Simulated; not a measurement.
**From total energies to the order of phases: HfO2 with two Lu and one O vacancy**

Cells of 16 cation and 32 anion sites of HfO2, atoms and cell relaxed at PBE from the phase named, static lattice at 0 K. Energies are per cation site over the monoclinic cell of the same make-up. Metal guests replace cations. Two guests sit on neighbouring sites. A vacancy empties an O site next to the guests. Where both kinds of O site were run, the lower is taken. These are ordered model cells; other placings weren't searched. A relaxation keeps the symmetry of its start, so cells that end above P1 had no distortion open that lowers it, and may be saddles; none was kicked.

Plane-wave PAW runs of the program, PBE at 420 eV, r2SCAN at 500 eV on the PBE geometry, without spin–orbit coupling or a Hubbard term. No spin polarisation.

```csv
phase,"total energy of the cell, PBE (eV)",volume (Å³),"highest filled to lowest empty level, PBE (eV)",space group at the end
monoclinic,-267239.293,575.7,3.55,P1
polar orthorhombic,-267238.004,556.5,3.34,P1
antipolar orthorhombic,-267238.046,554.7,3.98,P1
tetragonal,-267237.642,552.1,3.82,Cmm2
```

Problem. Give each phase's energy per cation site against the monoclinic cell, and name the lowest of the phases shown.

Solution. 
- polar orthorhombic: (-267238.004 − (-267239.293)) eV / 16 = +81 meV
- antipolar orthorhombic: (-267238.046 − (-267239.293)) eV / 16 = +78 meV
- tetragonal: (-267237.642 − (-267239.293)) eV / 16 = +103 meV

The monoclinic cell is the lowest of those shown, at 0 K; surfaces, strain and heat, which films add, aren't in these numbers. On the same geometries r2SCAN gives +65 meV (polar orthorhombic), +61 meV (antipolar orthorhombic), +84 meV (tetragonal).
